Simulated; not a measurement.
A computed series for Ni: alloy series

Take Ni in the fcc (Cu type) structure (space group Fm-3m, No. 225; a = 3.463 Å; ferromagnetic) as the base.

The other end (x = 1) is Fe in the fcc (Cu type) structure (space group Fm-3m, No. 225; non-magnetic): 9.87 Å³/atom, gap zero; this end may not be an ambient phase.

Fe replaces a fraction x of Ni; each row is one arrangement (x, atoms in the cell, starting space group or random), fully relaxed.

Method: PBEsol, PAW, cutoff 420 eV, scalar-relativistic without spin-orbit coupling.

Notes on the quantities. deviation of the volume from the linear: Vegard-type) interpolation; mixing energy: to 0.01 eV only: unlike meshes or grids.

| change | deviation of the volume from the linear | mixing energy | largest site moment | magnetic state |
|---|---|---|---|---|
| base | – | – | 0.65 μB | ferromagnetic |
| x(Fe) = 0.25, 4 atoms, Pmmm | +3.3 % | -0.06 eV/atom | 2.65 μB | ferromagnetic |
| x(Fe) = 0.25, 4 atoms, I4/mmm | +3.3 % | -0.08 eV/atom | 2.75 μB | ferromagnetic |
| x(Fe) = 0.75, 4 atoms, Cmmm | +4.0 % | +0.02 eV/atom | 1.92 μB | ferrimagnetic |
| x(Fe) = 0.75, 4 atoms, P4/mmm | +4.3 % | -0.03 eV/atom | 1.96 μB | ferrimagnetic |

Other magnetic orders, which the real material may have, were not ruled out. These are small ordered cells, not random alloys; other orderings at the same x differ. Stability against distortions was not tested. Seeded moments were not kept for Ni → Fe, x(Fe) = 0.75, 4 atoms, Cmmm and x(Fe) = 0.75, 4 atoms, P4/mmm. Spin-polarised in the final run: FeNi3, base and Fe3Ni; the other runs are not. This is not the structure that Fe has at room temperature and ambient pressure.
